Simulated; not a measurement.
# Co: response to strain

Take Co in the hcp (Mg type) structure (space group P6_3/mmc, No. 194; a = 2.4563 Å, c = 3.9721 Å; ferromagnetic; relaxed with 0.1 eV smearing) as the base. Axes: x lies along a and z along c of the hexagonal cell.

Strains are applied to the cell and any free atomic positions relax.

The values are results of PBEsol, scalar-relativistic without spin-orbit coupling, not measurements.

Notes on the quantities. energy relative to the base: free energy F; pressure: mean of the normal stresses, compression positive.

```csv
variant,energy relative to the base,largest site moment,shortest interatomic distance,pressure
base,0 meV/atom,1.63 μB,2.440 Å,0.0 GPa
isotropic strain −1.23 %,+11 meV/atom,1.59 μB,2.410 Å,9.8 GPa
uniaxial strain ε_yy = −0.65 %,+0.6 meV/atom,1.62 μB,(withheld),1.6 GPa
uniaxial strain ε_yy = +5.80 %,(withheld),1.68 μB,2.456 Å,-11.5 GPa
tensor shear ε_yz = +3.81 %,+20 meV/atom,1.63 μB,(withheld),1.1 GPa
tensor shear ε_yz = −0.37 %,+0.2 meV/atom,1.63 μB,2.432 Å,0.0 GPa
```

What belongs in the blanks?


- uniaxial strain ε_yy = −0.65 %, shortest interatomic distance: 2.437 Å
- uniaxial strain ε_yy = +5.80 %, energy relative to the base: +39 meV/atom
- tensor shear ε_yz = +3.81 %, shortest interatomic distance: 2.366 Å

The magnetic state is the one reached from the starting moments; the real material's order can differ, and small cells can't hold many antiferromagnetic ones. No phonon test of stability was made. The base started in P-3m1 and relaxed to P6_3/mmc at this level.
